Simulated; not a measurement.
Consider the following.

Host crystal: wurtzite GaN, with a band gap (PBE, scalar-relativistic without spin-orbit coupling).

End structure of SiH3 on the 1x1 (10-10) surface of wurtzite GaN (cut with top plane Ga + N), one in a 2x1 cell, started at the site 'bridge Ga-Ga-Ga-N-N-N (span 3.3 Å)':

```yaml
crystal:
  lattice:
    - [6.43695, 0.00000, 0.00000]
    - [0.00000, 5.24310, 0.00000]
    - [0.00000, 0.00000, 28.50000]
  atoms:
    - { symbol: Ga, position: [0.25000, 0.02811, 0.34683] }
    - { symbol: Ga, position: [0.75000, 0.02811, 0.34683] }
    - { symbol: N, position: [0.25000, 0.37330, 0.33765] }
    - { symbol: N, position: [0.75000, 0.37330, 0.33765] }
    - { symbol: Ga, position: [0.00000, 0.49269, 0.36591] }
    - { symbol: Ga, position: [0.50000, 0.49269, 0.36591] }
    - { symbol: N, position: [0.00000, 0.86834, 0.36879] }
    - { symbol: N, position: [0.50000, 0.86834, 0.36879] }
    - { symbol: Ga, position: [0.00000, 0.00004, 0.43656] }
    - { symbol: Ga, position: [0.50000, 0.00004, 0.43656] }
    - { symbol: N, position: [0.00000, 0.37432, 0.43473] }
    - { symbol: N, position: [0.50000, 0.37432, 0.43473] }
    - { symbol: Ga, position: [0.25000, 0.49484, 0.46645] }
    - { symbol: Ga, position: [0.75000, 0.49484, 0.46645] }
    - { symbol: N, position: [0.25000, 0.87236, 0.46737] }
    - { symbol: N, position: [0.75000, 0.87236, 0.46737] }
    - { symbol: Ga, position: [0.24995, 0.99661, 0.53299] }
    - { symbol: Ga, position: [0.74993, 0.99604, 0.53342] }
    - { symbol: N, position: [0.24993, 0.37273, 0.53232] }
    - { symbol: N, position: [0.74993, 0.37317, 0.53263] }
    - { symbol: Ga, position: [0.00201, 0.49764, 0.56413] }
    - { symbol: Ga, position: [0.49785, 0.49766, 0.56413] }
    - { symbol: N, position: [0.00214, 0.87356, 0.56555] }
    - { symbol: N, position: [0.49773, 0.87356, 0.56556] }
    - { symbol: Ga, position: [0.99462, 0.99473, 0.63207] }
    - { symbol: Ga, position: [0.50517, 0.99473, 0.63210] }
    - { symbol: N, position: [0.00139, 0.36973, 0.63054] }
    - { symbol: N, position: [0.49843, 0.36974, 0.63055] }
    - { symbol: Ga, position: [0.24992, 0.48533, 0.66568] }
    - { symbol: Ga, position: [0.74992, 0.52423, 0.65259] }
    - { symbol: N, position: [0.24993, 0.87525, 0.66459] }
    - { symbol: N, position: [0.74991, 0.87146, 0.66206] }
    - { symbol: Si, position: [0.24982, 0.91702, 0.72661] }
    - { symbol: H, position: [0.43990, 0.80261, 0.74806] }
    - { symbol: H, position: [0.24904, 0.20323, 0.73566] }
    - { symbol: H, position: [0.05904, 0.80375, 0.74793] }
```

Slab: 36 atoms, 9.3 Å thick at the start under the adsorbate (thin: gaps and levels are the slab's own); k 3x4x1, smearing 0.01 eV, dipole-corrected; 16 atoms held, the rest relaxed; no symmetry held; spin-polarised, ending with about 0.5 μB a cell; orders that need a larger cell were not tried, no spin-orbit, no U, no dispersion correction. At the end it is bonded to N. In PBE it is, or lies within 0.03 eV of, the lowest of the starts that converged.

A negative adsorption energy means that the adsorbate is more stable on the surface than in its reference.

Task: Predict the adsorption energy against SiH4(g) − ½ H2(g) from PBE run with an electronic-structure code.

Result: -0.57 eV

Task: What is the computed change of the step from the bottom to the top vacuum level, against the clean slab (PBE)?

Result: -0.15 eV
